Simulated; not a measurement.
Take ZrSi₂ (space group Cmcm, No. 63; a = 3.7044 Å, b = 14.7922 Å, c = 3.6789 Å) as the base.

Structures relaxed with DFT with PBE, PAW potentials and a 420 eV plane-wave cutoff, no spin-orbit coupling.

Base:

Simulated powder pattern, Cu Kα1, λ = 1.54056 Å (kinematic, ideal powder, no thermal factors, no anomalous dispersion; the 10 strongest lines at most, above 2 %, up to 2θ = 90°):

| 2θ (°) | I/Imax (%) | hkl |
|---|---|---|
| 24.76 | 18 | (110) |
| 27.05 | 36 | (021) |
| 30.15 | 15 | (130) |
| 36.41 | 17 | (060) |
| 38.93 | 21 | (150) |
| 39.01 | 100 | (131) |
| 44.19 | 16 | (061) |
| 49.15 | 15 | (200) |
| 49.51 | 15 | (002) |
| 85.11 | 10 | (331) |

After one change:

Simulated powder pattern, Cu Kα1, λ = 1.54056 Å (kinematic, ideal powder, no thermal factors, no anomalous dispersion; the 10 strongest lines at most, above 2 %, up to 2θ = 90°):

```json
[
 {"2θ (°)": "24.88", "I/Imax (%)": "18"},
 {"2θ (°)": "27.18", "I/Imax (%)": "36"},
 {"2θ (°)": "30.33", "I/Imax (%)": "15"},
 {"2θ (°)": "36.70", "I/Imax (%)": "17"},
 {"2θ (°)": "39.19", "I/Imax (%)": "21"},
 {"2θ (°)": "39.22", "I/Imax (%)": "100"},
 {"2θ (°)": "44.49", "I/Imax (%)": "16"},
 {"2θ (°)": "49.39", "I/Imax (%)": "15"},
 {"2θ (°)": "49.73", "I/Imax (%)": "15"},
 {"2θ (°)": "85.60", "I/Imax (%)": "13"}
]
```

Q: Which change produced these results?
A. pressure 30 GPa
B. pressure 4.5 GPa
C. pressure 0.9 GPa
D. pressure 2.1 GPa

A: D, pressure 2.1 GPa. Its volume per atom is 16.53 Å³ against 16.80 Å³, and its space group is Cmcm (No. 63).

Load acts through the strain it causes; cell and atoms are relaxed under it. Stability against distortions was not tested. No other phases were tried under pressure. The final runs are not spin-polarised.
